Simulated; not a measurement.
A constructed model of the (0001) surface of hcp Ti, a layer of Cr in place of the second plane (bottom of the slab: a bare face, its two planes held)

Computed with PBE (plane waves to 420 eV, PAW).

Model: 6-atom slab, 11.4 Å thick at the start, 15x15x1 mesh, Fermi-Dirac 0.1 eV, dipole correction, 2 atoms held, the rest relaxed; start symmetry kept, larger cells not searched; spin-polarised, ending with a net moment of about 0.3 μB a cell, what is left of opposed site moments, the largest of them (0.49 μB) on the held bottom Ti plane and not on Cr; orders that need a larger cell were not tried, no spin-orbit, no U. It is one candidate, not shown to be the stable structure of the face.

```
Property                                                      Result
-----------------------------  -------------------------------------
work function of the top face                                3.99 eV
energy released by relaxation                                0.25 eV
magnetic moment of the cell                                  0.32 μB
cost                           about 6 core-minutes (a rough figure)
```
